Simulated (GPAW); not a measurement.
## One base run on CsCl (Pm-3m, 2 atoms in the cell) and variants with one to three settings moved

```
CELL_PARAMETERS angstrom
      4.13583     0.00000     0.00000
      0.00000     4.13583     0.00000
      0.00000     0.00000     4.13583
ATOMIC_POSITIONS crystal
  Cs 0.00000 0.00000 0.00000
  Cl 0.50000 0.50000 0.50000
```

Base run A: GPAW with PBE, GPAW PAW datasets PBE (gpaw-data 1.0.1), self-consistent single point.

Its settings: mode = pw; ecut = 600 eV; xc = PBE; kpts = 6 6 6; mesh shift (steps) = 0 0 0; occupations.name = fixed-uniform; nbands = -8; convergence.bands = -6; symmetry.symmorphic = false; symmetry.tolerance = 0.0005; maxiter = 120.

The starting cell comes from a database of computed structures (which also holds hypothetical and non-ambient phases and stackings), without a prior relaxation at this level. Its lattice was rescaled by a random factor within 2.5 % of one.

ΔF is the free energy per atom less that of run A. A dash stands where there is no value to compare (another energy zero or no entropy term, no result, no spin, no clean gap, or a mesh too coarse for one). Total energies depend on the potentials, the functional and any Hubbard or dispersion term, so they are compared only between runs that share all of them.

Run A gave: pressure (GPa) 0.84; gap on the mesh (eV) 5.227; k-points 20.

Runs:
- B: ecut: 600 eV → 1050 eV
- C: kpts: 6 6 6 → 13 13 13
- D: nbands: -8 → -16; convergence.bands: -6 → -14
- E: convergence.density: default → 1e-07 e/electron; convergence.energy: default → 5e-07 eV/electron; convergence.eigenstates: default → 4e-14
- F: symmetry.symmorphic: false → default; symmetry.tolerance: 0.0005 → default; symmetry.point_group: default → false
- G: mixer.beta: default → 0.05; mixer.nmaxold: default → 12
- H: xc: PBE → optB88-vdW (libvdwxc) [optB88-vdW]

Problem. What does run H change against A?

Solution. The pressure goes from 0.84 to -0.50 GPa and the gap on the mesh goes from 5.227 to 5.206 eV.

| run | ΔF (meV/atom) | pressure (GPa) | gap on the mesh (eV) | k-points |
|---|---|---|---|---|
| A | 0.00 | 0.84 | 5.227 | 20 |
| B | -4.5 | 0.88 | 5.226 | 20 |
| C | 0.00 | 0.84 | 5.227 | 84 |
| D | 0.00 | 0.84 | 5.227 | 20 |
| E | 0.00 | 0.84 | 5.227 | 20 |
| F | 0.00 | 0.84 | 5.227 | 112 |
| G | 0.00 | 0.83 | 5.226 | 20 |
| H | – | -0.50 | 5.206 | 20 |
